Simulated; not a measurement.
Pair distribution function (total) of Al (fcc), cell Al108, begun in the crystal structure, held near 4 GPa [in the run: it stayed crystalline; mean temperature 295 K (target 300 K); density 2.80 g/cm³, volume -4 % from the start crystal's; one k-point, which a denser mesh shifts by 0.2 GPa in pressure and 0.03 eV/Å in forces], from MD at 295 K. All values below come from PBE (plane waves, PAW). Volume per atom 16.02 Å³, mean pressure 3.9 GPa.

```tsv
r (Å)	g(r)
1.82	0.00
1.86	0.00
1.90	0.00
1.94	0.00
1.98	0.00
2.02	0.00
2.06	0.00
2.10	0.00
2.14	0.00
2.18	0.00
2.22	0.00
2.26	0.00
2.30	0.00
2.34	0.00
2.38	0.00
2.42	0.00
2.46	0.00
2.50	0.01
2.54	0.07
2.58	0.26
2.62	0.79
2.66	1.91
2.70	3.73
2.74	5.60
2.78	7.04
2.82	7.64
2.86	6.89
2.90	5.42
2.94	3.75
2.98	2.36
3.02	1.28
3.06	0.61
3.10	0.27
3.14	0.11
3.18	0.04
3.22	0.01
3.26	0.01
3.30	0.00
3.34	0.00
3.38	0.00
3.42	0.00
3.46	0.00
3.50	0.00
3.54	0.00
3.58	0.00
3.62	0.01
3.66	0.02
3.70	0.06
3.74	0.14
3.78	0.28
3.82	0.52
3.86	0.77
3.90	1.14
3.94	1.43
3.98	1.62
4.02	1.63
4.06	1.43
4.10	1.12
4.14	0.79
4.18	0.48
4.22	0.27
4.26	0.13
4.30	0.06
4.34	0.02
4.38	0.01
4.42	0.00
4.46	0.01
4.50	0.01
4.54	0.04
4.58	0.09
4.62	0.24
4.66	0.50
4.70	1.02
4.74	1.73
4.78	2.63
4.82	3.47
4.86	4.22
4.90	4.36
4.94	4.08
4.98	3.42
5.02	2.50
5.06	1.62
5.10	0.98
5.14	0.52
5.18	0.24
5.22	0.10
5.26	0.05
5.30	0.03
5.34	0.04
5.38	0.09
```

### Question
State where the first shell ends and the number of neighbours in it.

### Answer
g is nil from 3.3 to 3.6 Å, so any cut there serves; 12.0 neighbours in the shell, from n = 4πρ∫r²g(r)dr.
